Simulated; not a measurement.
The parent structure is P (space group Cmce, No. 64; a = 3.323 Å, b = 10.186 Å, c = 4.158 Å; layered, stacked along the Cartesian y axis; relaxed with 0.1 eV smearing).

The values are results of DFT with PBE-D3(BJ), PAW potentials and a 420 eV plane-wave cutoff, no spin-orbit coupling, earlier PAW set, not measurements.

For the base:

```
Quantity    Value
--------  -------
Pressure  0.0 GPa
Band gap     zero
```

Modification: every lattice vector is stretched by 0.89 %; the atoms relax in the strained cell.

### Question
How does this affect the largest internal atomic displacement, pressure, energy relative to the base and band gap?

### Answer
The largest internal atomic displacement comes out as 0.015 Å; the pressure (mean of the normal stresses, compression positive) goes from zero to -1.1 GPa; the energy goes up by 1.7 meV/atom; the band gap stays zero.

Whether these cells are dynamically stable was not tested. The zero or small gap of P can change with the level of theory.
